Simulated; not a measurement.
Run on the (100) slab of GaN (cut from a parent of space group no. 186; 12 atoms in the cell): self-consistent single point

Level of theory: PBE, PAW files (plane waves).

Input as run:

Input:
```yaml
crystal:
  lattice:
    - [3.23389400, 0.00000000, 0.00000000]
    - [0.00000000, 5.26557200, 0.00000000]
    - [0.00000000, 0.00000000, 21.36450000]
  atoms:
    - { symbol: Ga, position_ang: [0.26949009, 2.62794167, 6.99999297] }
    - { symbol: Ga, position_ang: [0.26949009, 5.26072767, 8.84110012] }
    - { symbol: Ga, position_ang: [1.88643709, 2.62794167, 9.76169642] }
    - { symbol: Ga, position_ang: [1.88643709, 5.26072767, 11.60280358] }
    - { symbol: Ga, position_ang: [0.26949009, 2.62794167, 12.52339988] }
    - { symbol: Ga, position_ang: [0.26949009, 5.26072767, 14.36450703] }
    - { symbol: N, position_ang: [0.26949009, 4.61221983, 6.99999297] }
    - { symbol: N, position_ang: [0.26949009, 1.97943383, 8.84110012] }
    - { symbol: N, position_ang: [1.88643709, 4.61221983, 9.76169642] }
    - { symbol: N, position_ang: [1.88643709, 1.97943383, 11.60280358] }
    - { symbol: N, position_ang: [0.26949009, 4.61221983, 12.52339988] }
    - { symbol: N, position_ang: [0.26949009, 1.97943383, 14.36450703] }
kpoints:
  mp_grid:
    grid: [8, 5, 1]
hamiltonian:
  xc: pbe
  pseudopotentials:
    paw: { folder: ./paw }
    kind: paw
efield:
  axis: 3
  dipole_correction: true
scf:
  occupations:
    method: gaussian
    width: 0.1
output:
  forces: true
  eigenvalues: true
```

Log, with long lists cut:

```
WARN basis.ecutwfc = 420 eV, the default
WARN dft: RAYON_NUM_THREADS=1 ignored (pool sized by the plan → 1); use --threads N
Pseudopotentials: kind: paw
Pseudopotential: Ga, paw, valence charge 13
Pseudopotential: N, paw, valence charge 5
Crystal: 12 atoms, lattice volume = 363.801 Å³
Basis set: ecut = 420 eV, 7129 PW (Γ), exchange–correlation on 48×72×288 points (8 copies of the dense FFT grid, shifted against one another)
Bands: 66, of which v1, the nominal top of the filled ones, is band 54 counted from 1 (53 counted from 0)
Symmetry: 2 space group operations
k-points: 15 of 40 (time reversal used)
Initial density: superposition of atomic densities (neutral atoms: chi_scale 0, normalization atom)
Initial wavefunctions: pseudopotential atomic-orbital guess
Eigensolver: davidson
Functional: x = pbe(κ = 0.804, μ = 0.2195149727645171), c = pbe(β = 0.06672455060314922)
SCF iter   1: F=—  HF=-25011.945004 eV  |F-HF|=—  |Δ(HF+E_count)|=         —  Δρ=1.06e-1  dr2=6.05e1  ethr=3.10e-3  p=0.000 e·Å  D=7.10e-14 V/Å  ΔV_dip=-0.00 eV  dr2_dipole=7.45e-9  V_vac-E_F(+/−)=8.32/8.32 eV  ⟨swp⟩=6.5  Hψ=4102  notcnv=0  defer=19
all-band conjugate gradients solve this SCF's bands
efield: sawtooth ramp at fractional position 0.9500 (placed from the atoms, in the widest stretch of the axis that holds none …
preconditioner: auto → Resta (q_TF=auto, 2.228 Å⁻¹)
SCF iter   2: F=—  HF=-25003.353525 eV  |F-HF|=—  |Δ(HF+E_count)|=    8.59e0  Δρ=7.86e-2  dr2=3.11e1  ethr=3.10e-3  p=-0.000 e·Å  D=-1.46e-5 V/Å  ΔV_dip=0.00 eV  dr2_dipole=1.66e-6  V_vac-E_F(+/−)=4.43/4.43 eV  ⟨swp⟩=4.0  Hψ=2418  notcnv=0  defer=106
preconditioner: auto → LDOS
SCF iter   3: F=—  HF=-24998.806542 eV  |F-HF|=—  |Δ(HF+E_count)|=    4.55e0  Δρ=1.58e-2  dr2=1.04e0  ethr=3.10e-3  p=0.000 e·Å  D=5.91e-6 V/Å  ΔV_dip=-0.00 eV  dr2_dipole=1.48e-6  V_vac-E_F(+/−)=5.76/5.76 eV  ⟨swp⟩=3.4  Hψ=2046  notcnv=0  defer=72
SCF iter   4: F=—  HF=-24998.706360 eV  |F-HF|=—  |Δ(HF+E_count)|=   1.00e-1  Δρ=5.93e-3  dr2=1.72e-1  ethr=9.59e-4  p=0.000 e·Å  D=4.81e-6 V/Å  ΔV_dip=-0.00 eV  dr2_dipole=3.20e-7  V_vac-E_F(+/−)=5.68/5.68 eV  ⟨swp⟩=3.5  Hψ=1821  notcnv=0  defer=86
SCF iter   5: F=—  HF=-24998.688868 eV  |F-HF|=—  |Δ(HF+E_count)|=   1.75e-2  Δρ=1.84e-3  dr2=1.90e-2  ethr=1.59e-4  p=0.000 e·Å  D=4.31e-6 V/Å  ΔV_dip=-0.00 eV  dr2_dipole=2.00e-8  V_vac-E_F(+/−)=5.53/5.53 eV  ⟨swp⟩=2.2  Hψ=1856  notcnv=0  defer=80
SCF iter   6: F=—  HF=-24998.685797 eV  |F-HF|=—  |Δ(HF+E_count)|=   3.07e-3  Δρ=9.63e-4  dr2=3.25e-3  ethr=1.76e-5  p=0.000 e·Å  D=3.32e-6 V/Å  ΔV_dip=-0.00 eV  dr2_dipole=5.57e-10  V_vac-E_F(+/−)=5.49/5.49 eV  ⟨swp⟩=2.0  Hψ=1735  notcnv=0  defer=80
SCF iter   7: F=—  HF=-24998.686190 eV  |F-HF|=—  |Δ(HF+E_count)|=   3.94e-4  Δρ=2.59e-4  dr2=2.45e-4  ethr=3.01e-6  p=0.000 e·Å  D=2.39e-6 V/Å  ΔV_dip=-0.00 eV  dr2_dipole=3.07e-10  V_vac-E_F(+/−)=5.49/5.49 eV  ⟨swp⟩=2.0  Hψ=1668  notcnv=0  defer=80
SCF iter   8: F=—  HF=-24998.686374 eV  |F-HF|=—  |Δ(HF+E_count)|=   1.84e-4  Δρ=9.93e-5  dr2=6.03e-5  ethr=2.27e-7  p=0.000 e·Å  D=1.63e-6 V/Å  ΔV_dip=-0.00 eV  dr2_dipole=4.77e-10  V_vac-E_F(+/−)=5.49/5.49 eV  ⟨swp⟩=2.0  Hψ=1702  notcnv=0  defer=80
SCF iter   9: F=—  HF=-24998.686577 eV  |F-HF|=—  |Δ(HF+E_count)|=   2.03e-4  Δρ=4.31e-5  dr2=1.08e-5  ethr=5.58e-8  p=0.000 e·Å  D=1.04e-6 V/Å  ΔV_dip=-0.00 eV  dr2_dipole=6.92e-10  V_vac-E_F(+/−)=5.48/5.48 eV  ⟨swp⟩=2.0  Hψ=1571  notcnv=0  defer=80
SCF iter  10: F=—  HF=-24998.686582 eV  |F-HF|=—  |Δ(HF+E_count)|=   4.98e-6  Δρ=1.87e-5  dr2=1.84e-6  ethr=9.97e-9  p=0.000 e·Å  D=5.77e-7 V/Å  ΔV_dip=-0.00 eV  dr2_dipole=1.97e-10  V_vac-E_F(+/−)=5.48/5.48 eV  ⟨swp⟩=2.0  Hψ=1549  notcnv=0  defer=80
SCF iter  11: F=—  HF=-24998.686583 eV  |F-HF|=—  |Δ(HF+E_count)|=   1.06e-6  Δρ=4.87e-6  dr2=1.04e-7  ethr=1.71e-9  p=0.000 e·Å  D=2.87e-7 V/Å  ΔV_dip=-0.00 eV  dr2_dipole=5.09e-11  V_vac-E_F(+/−)=5.48/5.48 eV  ⟨swp⟩=2.0  Hψ=1548  notcnv=0  defer=80
SCF iter  12: F=-24998.686584 eV  HF=-24998.686584 eV  |F-HF|=7.70e-8  |Δ(HF+E_count)|=   2.24e-7  Δρ=1.79e-6  dr2=1.15e-8  ethr=9.26e-11  p=0.000 e·Å  D=1.39e-7 V/Å  ΔV_dip=-0.00 eV  dr2_dipole=7.95e-12  V_vac-E_F(+/−)=5.48/5.48 eV  ⟨swp⟩=15.5  [...]
SCF 1 converged in 12 iterations: F = -24998.686584 eV  dr2 = 1.15e-8
SCF converged after 12 iterations
Free energy (F): -24998.686584 eV
Harris-Foulkes:  -24998.686584 eV  (|F-HF|=7.70e-8)
Internal energy: -24998.659809 eV  (E = F + TS)
E sigma→0 (E₀):  -24998.673196 eV
Entropy (-TS):   -0.026775 eV (-2.231 meV/atom)
Fermi energy:    0.546334 eV
Dipole field:    D = -0.000003 V/Å  (p = -0.000005 e·Å, saw-weighted, corrected)
Work function:   Φ+ = 5.4825 eV   Φ− = 5.4826 eV
Levels:          The Fermi level and band energies are counted from a zero that moves with the ramp; work functions are not
--- Per-component energies (eV) ---
  E_band       = -1084.710057
  E_kinetic    = 1416.988442
  E_local      = -89182.244119  (includes V_loc(G=0)·N_el)
  E_nonlocal   = -335.276508
  E_hartree    = 45187.105120
  E_xc         = -724.269100
  E_vxc        = -771.714391  (∫ρ·V_xc dr)
  E_paw        = -12729.838078  (= ΣΔE_a)
  E_vpaw       = -2586.662091  (= ΣTr[D̂ρ^β])
  E_aug_tail   = 0.004365  (compensation charges beyond the density's cutoff)
  E_efield     = 0.000000  (sawtooth field / dipole correction)
  E_vefield    = 0.000000  (∫n·V_field dr)
  E_ewald      = 31368.870069
  E_smearing   = -0.026775  (= −TS)
  E_closure    = -0.000000  (closes the sum)
  Σ components = -24998.686584   (vs F -24998.686584, Δ=0.00e0)
--- Forces (eV/Å), atoms counted from 1 ---
  atom   1  Ga     0.00000000     1.74670227     0.25204506
  atom   2  Ga     0.00000000    -0.42865541    -0.59711732
  atom   3  Ga     0.00000000     0.33788245    -0.01455117
  atom   4  Ga     0.00000000     0.33788227     0.01455201
  atom   5  Ga     0.00000000    -0.42865481     0.59711763
  atom   6  Ga     0.00000000     1.74670142    -0.25204420
  atom   7  N      0.00000000    -0.98857555    -0.23505790
  atom   8  N      0.00000000    -0.57690687    -0.06056637
  atom   9  N      0.00000000    -0.09046771     0.45868958
  atom  10  N      0.00000000    -0.09046737    -0.45869050
  atom  11  N      0.00000000    -0.57690667     0.06056616
  atom  12  N      0.00000000    -0.98857606     0.23505754
  max |Σ_I F_I| component: 4.20e-5 eV/Å
--- Band table (eV; the first three rows and the last of 15) ---
  k-point 0: bands = ["-15.8428", "-15.5167", "-15.1491", "-15.1460", "-14.4228", "-14.4221", "-14.0885", "-14.0879", "-14.0739", "-14.0737", "-13.9833", "-13.9831", "-13.9553", "-13.9480", "-13.7341", "-13.7261", "-13.7145", "-13.6697", "-13.6388", [...]
  k-point 1: bands = ["-15.7596", "-15.4844", "-15.1556", "-15.1513", "-14.4082", "-14.4075", "-14.0878", "-14.0876", "-14.0741", "-14.0739", "-13.9832", "-13.9831", "-13.9535", "-13.9464", "-13.7245", "-13.7142", "-13.7134", "-13.6831", "-13.6590", [...]
  k-point 2: bands = ["-15.5746", "-15.4576", "-15.1758", "-15.1651", "-14.3839", "-14.3837", "-14.0868", "-14.0867", "-14.0744", "-14.0743", "-13.9832", "-13.9831", "-13.9494", "-13.9461", "-13.7198", "-13.7145", "-13.7043", "-13.7039", "-13.6491", [...]
  k-point 14: bands = ["-15.2866", "-15.2829", "-15.0517", "-15.0156", "-14.3212", "-14.3208", "-14.1185", "-14.1185", "-14.0281", "-14.0278", "-14.0259", "-14.0245", "-13.9259", "-13.9240", "-13.6822", "-13.6727", "-13.6648", "-13.6506", [...]
```

The run converged in 12 iterations.

The starting cell comes from a database of computed structures (which also holds hypothetical and non-ambient phases and stackings), without a prior relaxation at this level. The slab is cut from that crystal, and its faces are unrelaxed. The cut runs between closely spaced layers, so each face atom keeps only two of its four bonds, where the usual (100) face of wurtzite keeps three; the work function and the missing gap belong to this unusual termination. Its lattice was rescaled in the plane by a random factor within 2.5 % of one. Spin polarisation is off, though cut faces can carry moments; the slab shows no gap. Forces in this geometry exceed 1 eV/Å.
